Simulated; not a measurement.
Response to strain in Ir

Take Ir in the fcc (Cu type) structure (space group Fm-3m, No. 225; relaxed with 0.1 eV smearing) as the base.

```
CELL_PARAMETERS angstrom
      0.00000     1.93579     1.93579
      1.93579     0.00000     1.93579
      1.93579     1.93579     0.00000
ATOMIC_POSITIONS crystal
  Ir 0.00000 0.00000 0.00000
```

Cartesian axes are those of the cell as printed.

Strains are applied to the cell and any free atomic positions relax; under biaxial strain the out-of-plane vector relaxes too.

Level of theory: PBE, no spin-orbit coupling.

Candidates:
(a) biaxial strain −3.50 %, plane normal [110], relaxed out of plane
(b) tensor shear ε_xz = +0.53 %
(c) isotropic strain +3.37 %

Notes on the quantities. energy relative to the base: free energy F.

Order them by energy relative to the base, lowest first.

(b) tensor shear ε_xz = +0.53 % (+1.3 meV/atom), (a) biaxial strain −3.50 %, plane normal [110], relaxed out of plane (+89 meV/atom), (c) isotropic strain +3.37 % (+140 meV/atom)

Whether these cells are dynamically stable was not tested. All final runs are without spin polarisation.
